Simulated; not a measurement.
# (InP)2/(MgS)2 wurtzite (10-10) superlattice on InP (InP and MgS held in this type, which need not be the stable form)

A (10-10) superlattice of 2 layers of InP and 2 of MgS (both in the wurtzite type), in-plane lattice that of InP; the cell holds In4P4Mg4S4 (InP and MgS held in this type, which need not be the stable form).

Level of theory: PBE (plane waves to 420 eV, PAW). Spin–orbit coupling is left out; PBE gaps are too small against experiment. Its k-point mesh 6×4×2, Fermi–Dirac width 0.01 eV.

```
Property                                                                                         Result
----------------------------------------------------------------------  -------------------------------
period                                                                                          14.06 Å
in-plane lattice vector                                                                         4.208 Å
strain of bulk MgS held on this lattice, in plane and along the normal  +3.78 and +6.30 %, then -4.46 %
PBE gap of the superlattice over the mesh and listed points off it                              1.06 eV
```

```xyz
16
Lattice="4.2077 0.0000 0.0000 0.0000 6.9016 0.0000 0.0000 0.0000 14.0620" Properties=species:S:1:pos:R:3 pbc="T T T"
In     0.0000     0.0263     0.0881
P      0.0000     2.5800    -0.0192
In     2.1039     3.3519     1.2313
P      2.1039     5.9579     1.1928
In     2.1039    -0.0989     3.6394
P      2.1039     2.5071     3.6780
In     0.0000     3.4771     4.7827
P      0.0000     6.0308     4.8899
Mg     0.0000     0.0477     7.2559
S      0.0000     2.6119     7.2566
Mg     2.1039     3.5360     8.3021
S      2.1039     6.0714     8.3312
Mg     2.1039     0.0853    10.6307
S      2.1039     2.6206    10.6016
Mg     0.0000     3.4985    11.6769
S      0.0000     6.0626    11.6762
```
